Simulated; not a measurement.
Start of a relaxation of (ZnO)10/(CdO)2 wurtzite (0001) superlattice on CdO (CdO held in this type, which need not be the stable form):

```yaml
crystal:
  lattice:
    - [3.66995, 0.00000, 0.00000]
    - [-1.83498, 3.17827, 0.00000]
    - [0.00000, 0.00000, 30.00352]
  atoms:
    - { symbol: Zn, position: [0.33333, 0.66667, 0.00000] }
    - { symbol: O, position: [0.33333, 0.66667, 0.06067] }
    - { symbol: Zn, position: [0.66667, 0.33333, 0.08068] }
    - { symbol: O, position: [0.66667, 0.33333, 0.14135] }
    - { symbol: Zn, position: [0.33333, 0.66667, 0.16136] }
    - { symbol: O, position: [0.33333, 0.66667, 0.22203] }
    - { symbol: Zn, position: [0.66667, 0.33333, 0.24204] }
    - { symbol: O, position: [0.66667, 0.33333, 0.30271] }
    - { symbol: Zn, position: [0.33333, 0.66667, 0.32272] }
    - { symbol: O, position: [0.33333, 0.66667, 0.38339] }
    - { symbol: Zn, position: [0.66667, 0.33333, 0.40340] }
    - { symbol: O, position: [0.66667, 0.33333, 0.46407] }
    - { symbol: Zn, position: [0.33333, 0.66667, 0.48408] }
    - { symbol: O, position: [0.33333, 0.66667, 0.54476] }
    - { symbol: Zn, position: [0.66667, 0.33333, 0.56476] }
    - { symbol: O, position: [0.66667, 0.33333, 0.62544] }
    - { symbol: Zn, position: [0.33333, 0.66667, 0.64544] }
    - { symbol: O, position: [0.33333, 0.66667, 0.70612] }
    - { symbol: Zn, position: [0.66667, 0.33333, 0.72613] }
    - { symbol: O, position: [0.66667, 0.33333, 0.78680] }
    - { symbol: Cd, position: [0.33333, 0.66667, 0.81075] }
    - { symbol: O, position: [0.33333, 0.66667, 0.88339] }
    - { symbol: Cd, position: [0.66667, 0.33333, 0.90735] }
    - { symbol: O, position: [0.66667, 0.33333, 0.97999] }
```

Method: PBE (plane waves to 420 eV, PAW). Spin–orbit coupling is left out. Its k-point mesh 12×12×1, Fermi–Dirac width 0.01 eV.

Held fixed: cell quantities a, b, angles; free forces relaxed under 0.02 eV/Å.

What does it relax into, and how much energy is released?

The energy falls by 2.534 eV, and the end has space group P-3m1.

```yaml
crystal:
  lattice:
    - [3.66995, 0.00000, 0.00000]
    - [-1.83498, 3.17827, 0.00000]
    - [0.00000, 0.00000, 26.39730]
  atoms:
    - { symbol: Zn, position: [0.33333, 0.66667, 0.99095] }
    - { symbol: O, position: [0.33333, 0.66667, 0.07134] }
    - { symbol: Zn, position: [0.66667, 0.33333, 0.07141] }
    - { symbol: O, position: [0.66667, 0.33333, 0.15157] }
    - { symbol: Zn, position: [0.33333, 0.66667, 0.15153] }
    - { symbol: O, position: [0.33333, 0.66667, 0.23175] }
    - { symbol: Zn, position: [0.66667, 0.33333, 0.23176] }
    - { symbol: O, position: [0.66667, 0.33333, 0.31196] }
    - { symbol: Zn, position: [0.33333, 0.66667, 0.31195] }
    - { symbol: O, position: [0.33333, 0.66667, 0.39216] }
    - { symbol: Zn, position: [0.66667, 0.33333, 0.39216] }
    - { symbol: O, position: [0.66667, 0.33333, 0.47237] }
    - { symbol: Zn, position: [0.33333, 0.66667, 0.47236] }
    - { symbol: O, position: [0.33333, 0.66667, 0.55256] }
    - { symbol: Zn, position: [0.66667, 0.33333, 0.55259] }
    - { symbol: O, position: [0.66667, 0.33333, 0.63279] }
    - { symbol: Zn, position: [0.33333, 0.66667, 0.63271] }
    - { symbol: O, position: [0.33333, 0.66667, 0.71249] }
    - { symbol: Zn, position: [0.66667, 0.33333, 0.71316] }
    - { symbol: O, position: [0.66667, 0.33333, 0.79939] }
    - { symbol: Cd, position: [0.33333, 0.66667, 0.80376] }
    - { symbol: O, position: [0.33333, 0.66667, 0.90475] }
    - { symbol: Cd, position: [0.66667, 0.33333, 0.90036] }
    - { symbol: O, position: [0.66667, 0.33333, 0.99164] }
```
